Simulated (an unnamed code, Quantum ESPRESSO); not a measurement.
An unnamed-code input for a self-consistent single point of NbC (Fm-3m, 2 atoms in the cell) (DFT, PBEsol, plane waves, PAW files made with PBE):

Unnamed-code input:
```yaml
crystal:
  lattice:
    - [0.000000, 2.254045, 2.254045]
    - [2.254045, 0.000000, 2.254045]
    - [2.254045, 2.254045, 0.000000]
  atoms:
    - { symbol: Nb, position: [0.000000, 0.000000, 0.000000] }
    - { symbol: C, position: [0.500000, 0.500000, 0.500000] }
kpoints:
  mp_grid: { grid: [17, 17, 17] }
hamiltonian:
  xc: pbesol
  pseudopotentials: { paw: { folder: ./paw }, kind: paw }
scf:
  occupations: { method: gaussian, width: 0.1 eV }
output:
  forces: true
  eigenvalues: true
  stress: true
```

### Question
Write the same calculation as an input for Quantum ESPRESSO.

### Answer
This is the input that was run; spellings and numerical settings could be chosen otherwise.

```fortran
&CONTROL
 calculation = 'scf'
 prefix = 'NbC'
 outdir = './out'
 pseudo_dir = './'
 tprnfor = .true.
 tstress = .true.
/
&SYSTEM
 ibrav = 2
 celldm(1) = 8.5190554452
 nat = 2
 ntyp = 2
 ecutwfc = 85
 occupations = 'smearing'
 smearing = 'gaussian'
 degauss = 0.0073499
/
&ELECTRONS
 conv_thr = 1e-10
/
ATOMIC_SPECIES
Nb    92.9064  Nb.upf
C     12.0110  C.upf
ATOMIC_POSITIONS {crystal}
Nb    0.0000000000    0.0000000000    0.0000000000
C     0.5000000000    0.5000000000    0.5000000000
K_POINTS {automatic}
17 17 17  0 0 0
```

Basis settings and potentials, where a program has them, do not carry over. This input uses DFT, PBEsol, plane waves, PseudoDojo standard norm-conserving (PBESOL) pseudopotentials. Both were run: pressure -11.64 GPa in the unnamed code and -11.14 in Quantum ESPRESSO. The unnamed code's pressure is the one without its finite-basis correction.

On Quantum ESPRESSO: the starting cell comes from a database of computed structures (which also holds hypothetical and non-ambient phases and stackings), without a prior relaxation at this level. Spin polarisation is off. With a pressure of about -11 GPa the cell is away from its equilibrium volume at this level.

On the unnamed code: the starting cell comes from a database of computed structures (which also holds hypothetical and non-ambient phases and stackings), without a prior relaxation at this level. Spin polarisation is off. With a pressure of about -12 GPa the cell is away from its equilibrium volume at this level.
